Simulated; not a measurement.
Sc: x(La) = 0.25, 8 atoms, Amm2

Take Sc in the hcp (Mg type) structure (space group P6_3/mmc, No. 194; a = 3.329 Å, c = 5.192 Å) as the base.

The other end (x = 1) is La in the same hcp structure (space group P6_3/mmc, No. 194), not its stable double-hcp phase: 38.02 Å³/atom, gap zero.

Modification: a fraction x = 0.25 of the Sc sites is given to La, ordered in a cell of 8 atoms (starting symmetry Amm2) and fully relaxed.

Method: r2SCAN, no spin-orbit coupling. Settings: 14×6×6 k-points, 0.05 eV Fermi–Dirac smearing, for the changed cell.

The volume per atom increases by 2.79 Å³ to 27.71 Å³ and the density increases by 1.106 g/cm³, from 3.00 g/cm³ to 4.10 g/cm³. The shortest interatomic distance shrinks by 8.05 pm (323.0 pm → 315.0 pm) and the band gap remains zero. The mixing energy is +0.05 eV/atom (to 0.01 eV only: unlike meshes or grids) and the deviation of the volume from the linear (Vegard-type) interpolation comes out as -1.7 %.

Cost of the whole job for the changed cell (relaxation, final SCF and bands): roughly 12 core-minutes.

Each cell is one ordered arrangement of few atoms, which overstates ordering effects compared with a random alloy. Stability against distortions was not tested. All final runs are without spin polarisation. LaSc3 has a high density of states at the Fermi level and may be magnetic at this level.
